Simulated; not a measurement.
An input (PBE-D3(BJ), spin-orbit coupling left out):

Input:
```yaml
crystal:
  lattice:
    - [4.0826454448, 0, 0]
    - [0, 4.0342346292, 0]
    - [0, 0, 4.9937033832]
  atoms:
    - { symbol: Pb, position: [0.5, 0, 0.7622617566] }
    - { symbol: Pb, position: [0, 0.5, 0.2377382434] }
    - { symbol: O, position: [0.5, 0.5, 0] }
    - { symbol: O, position: [0, 0, 0] }
basis: { ecutwfc: 420, ecutrho_ratio: 4, xc_grid: 2, fft_grid_basis: typed }
kpoints: { mp_grid: { grid: [8, 8, 7] } }
hamiltonian:
  xc: pbe
  dispersion: d3bj
  pseudopotentials: { kind: paw }
scf: { occupations: { method: fermi_dirac, width: 0.05 }, convergence: { dr2_threshold: 0.0000000004 } }
relax: { f_tol: 0.005, max_steps: 50 }
output: { forces: true, stress: true }
checkpoint: { write: state.ck, write_every: 1000 }
```

### Question
Which symmetry and how many k-points will the program report, and about how many plane waves at Γ?

### Answer
Space group Pmmn (ITA 59) with 8 operations, k-points 100 of 448, and 1617 plane waves at Γ.

### Question
And the final pressure?

### Answer
-0.56 GPa (compression positive).

The cells carry an imposed strain or load. Stability against distortions was not tested. The cell was made from PbO (space group P4/nmm, No. 129; layered, stacked along the Cartesian z axis) by this change: uniaxial strain ε_xx = +1.20 %.
